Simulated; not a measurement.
The starting structures come from a database of crystals and need not be the phases stable at ambient conditions.

By LDA and PBEsol, the system below comes out a metal.

Data:

```
CELL_PARAMETERS angstrom
      4.05097     0.00000     0.00000
     -2.02549     5.69929     0.00000
      2.02549     0.00000     5.69929
ATOMIC_POSITIONS crystal
  Sb 0.84874 0.19748 0.50000
  Sb 0.15126 0.80252 0.50000
  Sb 0.34874 0.50000 0.80252
  Sb 0.65126 0.50000 0.19748
```

Space group of this cell: I4/mcm. The cell is taken as given; by PBEsol its mean pressure is -0.7 GPa.

The current runs along the normal of the first two printed vectors, the (110) plane. All runs by the program, plane waves and PAW, without spin-orbit coupling; the base is PBEsol.

```csv
run,mean pressure (GPa),"G/A, both spins (10¹⁵ S/m²)"
base,-0.7,0.46
all lengths scaled by 0.98,2.7,…
all lengths scaled by 1.02,-3.3,0.45
lda in place of pbesol,-1.8,0.46
"lengths across the current scaled by 0.98, ions clamped",1.6,0.45
"lengths across the current scaled by 1.02, ions clamped",-2.6,0.46
"lengths along the current scaled by 0.97, ions clamped",0.7,…
"lengths along the current scaled by 1.03, ions clamped",-1.9,0.43
```

Q: Some entries are withheld; supply them.

A: 
- all lengths scaled by 0.98, G/A, both spins (10¹⁵ S/m²): 0.47
- lengths along the current scaled by 0.97, ions clamped, G/A, both spins (10¹⁵ S/m²): 0.50
